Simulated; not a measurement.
# C on the 1x1 (0001) surface of hcp Ti, one in a 2x2 cell, started at the site 'top Ti'

Level of theory: PBE (plane waves to 420 eV, PAW).

Set-up: 17 atoms, 6.8 Å thick at the start under the adsorbate (thin: gaps and levels are the slab's own); mesh 6x6x1; 0.1 eV smearing; dipole correction on; 8 atoms held, the rest relaxed; symmetry of the start imposed; spin-polarised, no spin-orbit, no U, no dispersion correction. At the end it is bonded to Ti. In PBE this state lies 2.70 eV over the lowest of the starts that converged ('bridge Ti-Ti (span 2.9 Å)').

| Property | Value |
|---|---|
| adsorption energy against an atom of graphite | 2.66 eV |
| work function of the top face | 4.83 eV |
| change of the work function | 0.43 eV |
| change of the step from the bottom to the top vacuum level, against the clean slab | 0.47 eV |
| energy released by relaxation | 2.08 eV |
| height of the binding atom over the mean of the host atoms within 0.3 Å of the top one | 139.5 pm |
| magnetic moment of the cell (of the site moments, most is on the held Ti layer at the bare bottom face, so it is largely the thin slab's own and not the adsorbate's) | 1.71 μB |
| nearest host atoms of the binding atom | Ti at 1.82 Å, Ti at 3.25 Å, Ti at 3.25 Å |
| largest move of a host atom | 0.25 Å |
| cost | about 40 core-minutes (a rough figure) |

A negative adsorption energy means that the adsorbate is more stable on the surface than in its reference.
